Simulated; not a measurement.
Cell and atoms of amorphous Ge₂₈Se₂₈N₃: The frame is taken from the quench, at a set temperature of 300 K (mean kinetic temperature of the stretch 299 K), run with the CHGNet potential and a short-range wall. N atoms were pushed apart under 1.9 Å during the dynamics, to hinder bonds among them. The volume is set by the preparation, not predicted. It is a model cell: composition and starting density were chosen by hand, and all elements were melted together. The stretch lasted under a few ps.

```yaml
crystal:
  lattice:
    - [11.31336, 0.00000, 0.00000]
    - [0.00000, 11.31336, 0.00000]
    - [0.00000, 0.00000, 11.31336]
  atoms:
    - { symbol: Ge, position: [0.67644, 0.36309, 0.37112] }
    - { symbol: Ge, position: [0.94689, 0.61168, 0.06739] }
    - { symbol: Ge, position: [0.11634, 0.86726, 0.02355] }
    - { symbol: Ge, position: [0.44197, 0.36917, 0.71378] }
    - { symbol: Ge, position: [0.86756, 0.38466, 0.87248] }
    - { symbol: Ge, position: [0.26366, 0.38714, 0.38319] }
    - { symbol: Ge, position: [0.77080, 0.86749, 0.61409] }
    - { symbol: Ge, position: [0.01701, 0.66370, 0.73215] }
    - { symbol: Ge, position: [0.44220, 0.09252, 0.72452] }
    - { symbol: Ge, position: [0.51148, 0.12900, 0.03603] }
    - { symbol: Ge, position: [0.70922, 0.10144, 0.82577] }
    - { symbol: Ge, position: [0.63735, 0.57977, 0.12350] }
    - { symbol: Ge, position: [0.01142, 0.98439, 0.57639] }
    - { symbol: Ge, position: [0.74912, 0.30149, 0.11572] }
    - { symbol: Ge, position: [0.07031, 0.85567, 0.30854] }
    - { symbol: Ge, position: [0.14565, 0.31106, 0.81182] }
    - { symbol: Ge, position: [0.52714, 0.89495, 0.92065] }
    - { symbol: Ge, position: [0.27049, 0.05713, 0.97128] }
    - { symbol: Ge, position: [0.37791, 0.71517, 0.19834] }
    - { symbol: Ge, position: [0.79197, 0.94264, 0.01545] }
    - { symbol: Ge, position: [0.70063, 0.61665, 0.35856] }
    - { symbol: Ge, position: [0.40331, 0.54844, 0.49679] }
    - { symbol: Ge, position: [0.99239, 0.49607, 0.43683] }
    - { symbol: Ge, position: [0.45148, 0.07461, 0.39033] }
    - { symbol: Ge, position: [0.76479, 0.94037, 0.36198] }
    - { symbol: Ge, position: [0.29985, 0.48275, 0.04922] }
    - { symbol: Ge, position: [0.08192, 0.20872, 0.45271] }
    - { symbol: Ge, position: [0.39966, 0.73039, 0.72325] }
    - { symbol: Se, position: [0.49573, 0.90721, 0.61164] }
    - { symbol: Se, position: [0.29141, 0.47708, 0.81235] }
    - { symbol: Se, position: [0.24638, 0.66273, 0.58976] }
    - { symbol: Se, position: [0.91755, 0.16935, 0.88984] }
    - { symbol: Se, position: [0.00007, 0.00976, 0.16725] }
    - { symbol: Se, position: [0.18224, 0.25478, 0.02979] }
    - { symbol: Se, position: [0.78118, 0.59268, 0.92499] }
    - { symbol: Se, position: [0.14188, 0.63858, 0.95791] }
    - { symbol: Se, position: [0.29310, 0.89755, 0.14639] }
    - { symbol: Se, position: [0.54508, 0.57717, 0.66172] }
    - { symbol: Se, position: [0.91290, 0.44596, 0.20889] }
    - { symbol: Se, position: [0.54824, 0.24255, 0.49205] }
    - { symbol: Se, position: [0.13054, 0.97305, 0.82364] }
    - { symbol: Se, position: [0.20026, 0.95569, 0.44755] }
    - { symbol: Se, position: [0.46876, 0.64761, 0.00121] }
    - { symbol: Se, position: [0.82600, 0.21066, 0.30069] }
    - { symbol: Se, position: [0.22129, 0.56407, 0.24695] }
    - { symbol: Se, position: [0.85657, 0.87894, 0.81077] }
    - { symbol: Se, position: [0.25896, 0.20030, 0.64157] }
    - { symbol: Se, position: [0.50828, 0.73547, 0.37675] }
    - { symbol: Se, position: [0.81047, 0.08886, 0.56068] }
    - { symbol: Se, position: [0.94974, 0.76347, 0.52260] }
    - { symbol: Se, position: [0.30413, 0.19290, 0.25344] }
    - { symbol: Se, position: [0.61316, 0.01371, 0.23875] }
    - { symbol: Se, position: [0.54346, 0.38233, 0.18499] }
    - { symbol: Se, position: [0.80715, 0.74992, 0.20923] }
    - { symbol: Se, position: [0.00275, 0.43906, 0.69290] }
    - { symbol: Se, position: [0.61558, 0.28715, 0.87611] }
    - { symbol: N, position: [0.42075, 0.03220, 0.90825] }
    - { symbol: N, position: [0.10784, 0.36209, 0.41452] }
    - { symbol: N, position: [0.65107, 0.01883, 0.96566] }
```

Method: PBE-D3(BJ), scalar-relativistic without spin-orbit coupling, PAW (unnamed code default set, large-core Se) (plane waves to 420 eV). Sampling: one k-point at (1/4, 1/4, 1/4); Fermi-Dirac width 0.05 eV; collinear spin, started from a total moment of 1 μB (the moments died out). One k-point is coarse where levels lie close to the Fermi energy, as here: forces can move by some tenths of an eV/Å on a denser mesh.

### Question
What static pressure (without the ions' kinetic part) does the frame have on this sampling and cutoff?

### Answer
1.08 GPa

### Question
Which atoms bear the largest forces, and how large is the r.m.s. force component?

### Answer
N58 (2.05 eV/Å along [-0.70, 0.70, 0.14]), Ge6 (1.72 eV/Å along [0.91, -0.27, -0.31]), Se56 (1.62 eV/Å along [-0.38, 0.91, 0.17]), Ge11 (1.46 eV/Å along [0.37, -0.02, -0.93]), Se31 (1.42 eV/Å along [-0.83, 0.19, -0.52]), Ge18 (1.23 eV/Å along [-0.98, -0.11, -0.14]), Ge13 (1.20 eV/Å along [0.68, -0.28, 0.68]), Ge20 (1.18 eV/Å along [0.48, -0.30, 0.82]). The r.m.s. component is 0.52 eV/Å.
